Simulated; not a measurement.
zinc blende BP; conventional cell a = b = c = 4.4905 Å, α = β = γ = 90.00°.

Dynamical quadrupoles are not included, which affects long acoustic waves in this non-centrosymmetric crystal.

**Question.** What linear thermal expansion coefficient does quasi-harmonic lattice dynamics on DFT at the LDA level give at 250 K, and what isobaric heat capacity per mole of formula units and Grüneisen parameter?

**Answer.** α = 2.3 × 10⁻⁶ K⁻¹; C_P = 24.5 J/(mol K); γ = 0.65. No phase change or melting is allowed for: the numbers belong to this structure as given.
